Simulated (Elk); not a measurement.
# Several settings converged on Ti (P-3m1, 2 atoms in the cell)

```
Ti
1.0
    1.46762    -2.54200     0.00000
    1.46762     2.54200     0.00000
    0.00000     0.00000     4.65660
Ti
2
Direct
  0.33333   0.66667   0.26074
  0.66667   0.33333   0.75000
```

Base method: Elk 10.2.4 with LDA (PW92), all-electron FP-LAPW, Elk's shipped species files, APW+lo basis with extra local orbitals.

Base settings: xctype = 3; rgkmax = 7.5; stype = 3; swidth = 0.00367493 Ha; ngridk = 6 6 3; gmaxvr = 14 1/bohr; nxlo = 2; lorbcnd = true; lmaxi = 2.

**The k-point mesh at a smearing width of 0.02 eV**

In this ladder: swidth = 0.000734986 Ha.

Only quantities that move along the ladder and can be compared are tabulated.

| ngridk | free energy less the last step's (meV/atom) |
|---|---|
| 5 5 3 | 0.66 |
| 6 6 3 | 17.22 |
| 7 7 4 | -0.52 |
| 10 10 5 | -0.51 |
| 14 14 8 | -0.83 |
| 17 17 10 | 0.00 |

Coarsest ngridk that holds the free energy within 2 meV/atom of the last step, with all finer ones: 7 7 4; the step before is off by 17 meV/atom.

**The width of Fermi-Dirac smearing**

In this ladder: ngridk = 10 10 5.

Narrow widths need finer meshes than wide ones, so the last steps can hold mesh noise.

Only quantities that move along the ladder and can be compared are tabulated; pressure and forces are left out, as mesh noise rules them at narrow widths.

| swidth | free energy less the last step's (meV/atom) | energy extrapolated to zero width less the last step's (meV/atom) |
|---|---|---|
| 0.0367493 Ha | -2326.53 | -210.33 |
| 0.0183747 Ha | -592.77 | 15.31 |
| 0.0110248 Ha | -187.81 | 18.18 |
| 0.00367493 Ha | 0.00 | 0.00 |

Widest swidth that holds the energy extrapolated to zero width within 2 meV/atom: not settled: the last two steps still differ by 18 meV/atom, over half the tolerance, so the ladder does not show it.

Widest swidth that holds the free energy within 5 meV/atom: not settled: the last two steps still differ by 190 meV/atom, over half the tolerance, so the ladder does not show it.

The extrapolation to zero width removes most of the smearing's effect on the energy.

**The number of bands**

The mesh stays at the base's, so the ladder's end is converged at best in this setting alone.

Only quantities that move along the ladder and can be compared are tabulated.

```csv
nempty,free energy less the last step's (meV/atom)
0.5 per atom,5.09
1.5 per atom,0.00
2.5 per atom,0.00
4.5 per atom,0.00
15.5 per atom,0.00
```

Coarsest nempty that holds the free energy within 2 meV/atom of the last step, with all finer ones: 1.5 per atom; the step before is off by 5.1 meV/atom.

On the base run: the starting cell has typed, rounded lattice constants, without a prior relaxation at this level. Its lattice was rescaled by up to half a per cent. One atom was moved a little off its site on purpose. Spin polarisation is off. Values depend on the basis (sphere radii, cutoffs, local orbitals), which need not be converged. Without a gap this mesh is coarse (it stands for a supercell whose shortest vector is 14 Å).

Left out of this page: 1 run of the series outside the window shown, repeating another row's setting, or not comparable.
